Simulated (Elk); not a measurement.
**A self-consistent single point of Mn₂SeS (R-3m, 4 atoms in the cell) with Elk**

Method of the run: PBEsol, all-electron FP-LAPW, Elk's shipped species files, APW+lo basis with extra local orbitals (Elk).

Input as run:

```
tasks
  0

xctype
  22

spinpol
  .true.

reducebf
  0.5

rgkmax
  8.0

gmaxvr
  16.0

nxlo
  2

lorbcnd
  .true.

rmtscf
  0.84

lmaxi
  2

swidth
  0.00367493

maxscl
  100

scale
  11.06822554

avec
    0.2939157514    0.1696923382    0.9406476713
   -0.2939157514    0.1696923382    0.9406476713
    0.0000000000   -0.3393846764    0.9406476713

sppath
  'species/'

atoms
  3
  'Mn.in'
  2
  0.2218900000  0.2218900000  0.2218900000    0.0 0.0 -2.0
  0.7781100000  0.7781100000  0.7781100000    0.0 0.0 -2.0
  'Se.in'
  1
  0.0000000000  0.0000000000  0.0000000000    0.0 0.0 0.0
  'S.in'
  1
  0.5000000000  0.5000000000  0.5000000000    0.0 0.0 0.0

ngridk
  6 6 6
```

Log, with long lists cut:

```
│ Elk code version 10.2.4 │

All units are atomic (Hartree, Bohr, etc.)

│ Ground-state run starting from atomic densities │

Lattice vectors :
   3.253125826       1.878193072       10.41130058
  -3.253125826       1.878193072       10.41130058
   0.000000000      -3.756386143       10.41130058

Unit cell volume      :    381.6781785
Brillouin zone volume :   0.6498936208

Muffin-tin inner radius fraction :   0.1000000000E-01

Nuclei treated as point charges

Species :    1 (Mn)
 parameters loaded from : Mn.in
 name : manganese
 nuclear charge    :   -25.00000000
 electronic charge :    25.00000000
 atomic mass :    100145.9369
 muffin-tin radius :    2.016000000
 number of radial points in muffin-tin :    497
 atomic positions (lattice), magnetic fields (Cartesian) :
   1 :   0.22189000  0.22189000  0.22189000    0.00000000  0.00000000 -2.00000000
   2 :  -0.22189000 -0.22189000 -0.22189000    0.00000000  0.00000000 -2.00000000

Species :    2 (Se)
 parameters loaded from : Se.in
 name : selenium
 nuclear charge    :   -34.00000000
 electronic charge :    34.00000000
 atomic mass :    143935.2748
 muffin-tin radius :    2.016000000
 number of radial points in muffin-tin :    497
 atomic positions (lattice), magnetic fields (Cartesian) :
   1 :   0.00000000  0.00000000  0.00000000    0.00000000  0.00000000  0.00000000

Species :    3 (S)
 parameters loaded from : S.in
 name : sulphur
 nuclear charge    :   -16.00000000
 electronic charge :    16.00000000
 atomic mass :    58450.91926
 muffin-tin radius :    1.848000000
 number of radial points in muffin-tin :    397
 atomic positions (lattice), magnetic fields (Cartesian) :
   1 :   0.50000000  0.50000000  0.50000000    0.00000000  0.00000000  0.00000000

Total number of atoms per unit cell :    4

Spin treatment :
 spin-polarised
 global magnetic field (Cartesian) :    0.000000000       0.000000000       0.000000000
 collinear magnetisation in z-direction

   [... lines left out ...]
Maximum |G| for potential and density :    16.00000000
 potential will be trimmed for |G| > 2 gkmax
Constant for pseudocharge density :    8
Radial integration step length :    4

G-vector grid sizes :     60    60    60
Number of G-vectors :    26453

Maximum angular momentum used for
 APW functions                      :    8
 outer part of muffin-tin           :    6
 inner part of muffin-tin           :    2

Total nuclear charge    :   -100.0000000
Total core charge       :    48.00000000
Total valence charge    :    52.00000000
Total excess charge     :    0.000000000
Total electronic charge :    100.0000000

Effective Wigner radius, rₛ :   0.9694741656

Number of empty states         :   16
Total number of valence states :   84
Total number of core states    :   48

Conduction state local-orbitals added automatically
Total number of local-orbitals :  312

Exchange-correlation functional :     22     0     0
 PBEsol, Phys. Rev. Lett. 100, 136406 (2008)
 gradient requirement :    1
 generalised gradient approximation (GGA)

Smearing type :    3
 Fermi-Dirac
Smearing width :   0.3674930000E-02
Effective electronic temperature (K) :    1160.451112

Mixing type :    3
 Broyden mixing, J. Phys. A: Math. Gen. 17, L317 (1984)

Kohn-Sham potential initialised from atomic data
│ Self-consistent loop started │
│ Loop number : 1 │
 total energy                :     -5157.17315392
 total moment                :    4.732259400
│ Loop number : 2 │
 total energy                :     -5156.58776916
 total moment                :    4.749497213
RMS change in Kohn-Sham potential (target) :    1.921771555     (  0.1000000000E-05)
Absolute change in total energy (target)   :   0.5853847577     (  0.1000000000E-03)
│ Loop number : 3 │
 total energy                :     -5163.75028458
 total moment                :    4.054405742
RMS change in Kohn-Sham potential (target) :    1.852948158     (  0.1000000000E-05)
Absolute change in total energy (target)   :    7.016169234     (  0.1000000000E-03)
│ Loop number : 4 │
 total energy                :     -5146.62991585
 total moment                :   -2.018244674
RMS change in Kohn-Sham potential (target) :    1.060075394     (  0.1000000000E-05)
Absolute change in total energy (target)   :    15.36632643     (  0.1000000000E-03)
│ Loop number : 5 │
 total energy                :     -5147.16050506
   [... lines left out ...]
 total moment                :   -3.343180676
RMS change in Kohn-Sham potential (target) :   0.8619423325E-05 (  0.1000000000E-05)
Absolute change in total energy (target)   :   0.6474022075E-03 (  0.1000000000E-03)
│ Loop number : 23 │
 total energy                :     -5142.42193750
 total moment                :   -3.338731701
RMS change in Kohn-Sham potential (target) :   0.3599784546E-05 (  0.1000000000E-05)
Absolute change in total energy (target)   :   0.2371654364E-03 (  0.1000000000E-03)
│ Loop number : 24 │
 total energy                :     -5142.42202283
 total moment                :   -3.338803403
RMS change in Kohn-Sham potential (target) :   0.1470083021E-05 (  0.1000000000E-05)
Absolute change in total energy (target)   :   0.2603627490E-04 (  0.1000000000E-03)
│ Loop number : 25 │
 total energy                :     -5142.42203854
 total moment                :   -3.338848798
RMS change in Kohn-Sham potential (target) :   0.9954250917E-06 (  0.1000000000E-05)
Absolute change in total energy (target)   :   0.2222505373E-04 (  0.1000000000E-03)
Convergence targets achieved

│ Loop number : 26 │

Energies :
 Fermi                       :     0.383816888294
 sum of eigenvalues          :     -2961.61992882
 electron kinetic            :      5229.94699078
 core electron kinetic       :      4770.06852555
 Coulomb                     :     -10158.3540541
 Coulomb potential           :     -7911.31330455
 nuclear-nuclear             :     -684.074975954
 electron-nuclear            :     -11037.2448518
 Hartree                     :      1562.96577361
 Madelung                    :     -6202.69740184
 xc potential                :     -280.149375548
 xc effective B-field        :    -0.103930568933
 external B-field            :      0.00000000000
 exchange                    :     -208.765607966
 correlation                 :     -5.24393401949
 electron entropic           :    -0.548917793089E-02
 total energy                :     -5142.42209449
 (external B-field energy excluded from total)

Density of states at Fermi energy :    121.5515283
 (states/Hartree/unit cell)

Estimated indirect band gap :   0.3050262918E-03
 from k-point      9 to k-point     24
Estimated direct band gap   :   0.2382546976E-02
 at k-point      4

Charges :
 core                        :    48.00000000
 valence                     :    52.00000000
 interstitial                :    8.994658985
 muffin-tins (core leakage)
  species :    1 (Mn)
   atom    1                 :    23.12333536     (  0.5930971270E-09)
   atom    2                 :    23.12333536     (  0.5930971270E-09)
  species :    2 (Se)
   atom    1                 :    31.23377788     (  0.7190857411E-03)
  species :    3 (S)
   atom    1                 :    13.52489242     (  0.7378006670E-03)
 total in muffin-tins        :    91.00534102
 total calculated charge     :    99.99490820
 total charge                :    100.0000000
 error                       :   0.5091804379E-02

Moments :
 interstitial                :  -0.2791190185
 muffin-tins
  species :    1 (Mn)
   atom    1                 :   -1.575446654
   atom    2                 :   -1.575446654
  species :    2 (Se)
   atom    1                 :   0.4397767713E-01
  species :    3 (S)
   atom    1                 :   0.4692407397E-01
 total in muffin-tins        :   -3.059991557
 total moment                :   -3.339110575

│ Self-consistent loop stopped │
```

The run converged in 26 iterations. The count includes the last loop, which Elk runs after its targets are met.

The starting cell comes from a database of computed structures (which also holds hypothetical and non-ambient phases and stackings), without a prior relaxation at this level. The run ended ferromagnetic with only about 1.6 µB in each Mn sphere, a low-spin state. Mn(II) in MnS and MnSe is high-spin and antiferromagnetic, so this state should not be taken for the compound's ground state; antiferromagnetic and high-spin solutions were not searched systematically. Values depend on the basis (sphere radii, cutoffs, local orbitals), which need not be converged. The log's line on a gap gives a spacing of levels on this mesh, which the program prints for metals too.

Cost on one core of a shared machine: roughly 2 min.
